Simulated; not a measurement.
Consider Ti2InB2 (space group P-6m2, No. 187; a = 3.056 Å, c = 7.829 Å; a layered ternary boride that has been synthesised; the cell here is computed).

Levels (PAW): PBEsol (420 eV, no SOC); r2SCAN (500 eV, no SOC).

The geometry is relaxed with PBEsol.

```
Quantity           Value
---------------  -------
PBEsol pressure  0.0 GPa
```

Q: How does going to r2SCAN change the pressure?

A: The pressure goes from zero to 3.2 GPa.

Single points use the geometry relaxed with PBEsol. Their cutoffs differ, which shifts pressures a little. Whether these cells are dynamically stable was not tested. The final runs are not spin-polarised. An odd electron count without spin: Ti2InB2.
